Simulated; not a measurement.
Si on the N site (Si_N) in beta Si3N4 (start: the N(2) site; 84-site cell, 2×2×2 shifted sampling), charge +1. Level of theory: PBE, PAW (plane waves to 420 eV).

```
Quantity                                              Result
--------------------------------------------  --------------
total energy of the defect cell               -41664.3931 eV
total energy of the perfect cell              -41410.8991 eV
μ(N) in N2 molecule in a box, atoms added −1    -384.0131 eV
μ(Si) in silicon, atoms added +1                -635.8098 eV
Δμ(N), Si-rich                                     -1.856 eV
Δμ(Si), Si-rich                                     0.000 eV
valence-band maximum on the cell's zero             8.028 eV
image correction with alignment                     0.304 eV
Fermi level above the maximum                        1.40 eV
```

Problem. Work out the formation energy.

Solution. E_f = E(defect) − E(perfect) − Σ n μ + q (E_VBM + E_F) + E_corr = -253.494 − (-249.941) + (9.428) + (0.304) = 6.18 eV.
